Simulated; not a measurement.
## Pressure series in SiO2

The reference is SiO$_{2}$ (space group P6_222, No. 180; a = 5.059 Å, c = 5.541 Å).

Cell and atoms are relaxed at each pressure.

The values are results of plane-wave PAW DFT at the r2SCAN level (unnamed code 500 eV), scalar-relativistic without spin-orbit coupling, not measurements.

```csv
variant,smallest direct gap,c/a ratio,density
base,6.49 eV,1.095,2.44 g/cm³
pressure −2 GPa,6.44 eV,1.093,2.40 g/cm³
pressure −1 GPa,6.47 eV,1.094,2.42 g/cm³
pressure 0.9 GPa,6.51 eV,1.096,2.45 g/cm³
pressure 2.1 GPa,6.53 eV,1.098,2.47 g/cm³
pressure 22.5 GPa,6.43 eV,1.174,2.80 g/cm³
pressure 30 GPa,–,1.247,2.95 g/cm³
```

Load acts through the strain it causes; cell and atoms are relaxed under it. No phonon test of stability was made. No other phases were tried under pressure.
